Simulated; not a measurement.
## Effective masses and thermopower of InP under load (space group P6_3mc)

Input:

```yaml
crystal:
  lattice:
    - [4.18446, 0.00000, 0.00000]
    - [-2.09223, 3.62385, 0.00000]
    - [0.00000, 0.00000, 6.56993]
  atoms:
    - { symbol: In, position: [0.33333, 0.66667, 0.99598] }
    - { symbol: In, position: [0.66667, 0.33333, 0.49598] }
    - { symbol: P, position: [0.33333, 0.66667, 0.37902] }
    - { symbol: P, position: [0.66667, 0.33333, 0.87902] }
```

The numbers are results of r2SCAN with spin-orbit coupling, rigid bands (plane waves, PAW), not measurements. Condition of this run: uniaxial stress along c of 4 GPa (compression positive) (the target of the relaxation). How the cell was made: cell and atoms relaxed with PBEsol, then loaded as said.

```yaml
band_gap: 1.08 eV
electron conductivity mass (300 K, dilute): 0.138 (x), 0.138 (y), 1.05 (z) mₑ
hole conductivity mass (300 K, dilute): 0.91 (x), 0.91 (y), 0.180 (z) mₑ
effective density of states N_c (300 K): 3.5e18 cm⁻³
effective density of states N_v (300 K): 8.3e18 cm⁻³
density_of_states_mass_electrons: 0.27 mₑ
density_of_states_mass_holes: 0.48 mₑ
Seebeck coefficient, n-type 1e19 cm⁻³, 300 K: -144 μV/K
Seebeck coefficient, p-type 1e19 cm⁻³, 300 K: 221 μV/K
best p-type power factor at 300 K for τ = 10 fs (best axis; densities from 1e16 to 1e21 cm⁻³ tried, whether or not they can be reached): 6.4 μW/(cm·K²) at 3e20 cm⁻³
```

Rigid bands; masses and Seebeck coefficients take one relaxation time τ for all states and one kind of carrier; polarons and phonon drag are left out. Geometry: cell and atoms relaxed with PBEsol.
